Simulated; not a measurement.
# A computed series for Ni2P: pressure series

The parent structure is Ni$_{2}$P (space group P-62m, No. 189; a = 5.8048 Å, c = 3.3184 Å; non-magnetic).

Cell and atoms are relaxed at each pressure.

Computed with plane-wave PAW DFT at the PBEsol level (unnamed code 420 eV), no spin-orbit coupling.

Notes on the quantities. enthalpy: H = E + PV relative to the base's energy.

```tsv
change	enthalpy	density
base	–	7.63 g/cm³
pressure −2 GPa	-0.13 eV/atom	7.56 g/cm³
pressure −1 GPa	-0.07 eV/atom	7.60 g/cm³
pressure 0.3 GPa	+0.02 eV/atom	7.64 g/cm³
pressure 0.7 GPa	+0.05 eV/atom	7.66 g/cm³
pressure 1.5 GPa	+0.10 eV/atom	7.68 g/cm³
pressure 3 GPa	+0.20 eV/atom	7.73 g/cm³
pressure 5 GPa	+0.33 eV/atom	7.80 g/cm³
pressure 7.5 GPa	+0.50 eV/atom	7.88 g/cm³
pressure 10 GPa	+0.66 eV/atom	7.95 g/cm³
```

Load acts through the strain it causes; cell and atoms are relaxed under it. No phonon test of stability was made. No other phases were tried under pressure. Seeded moments were not kept for the base. All final runs are without spin polarisation. An odd electron count without spin: Ni2P.
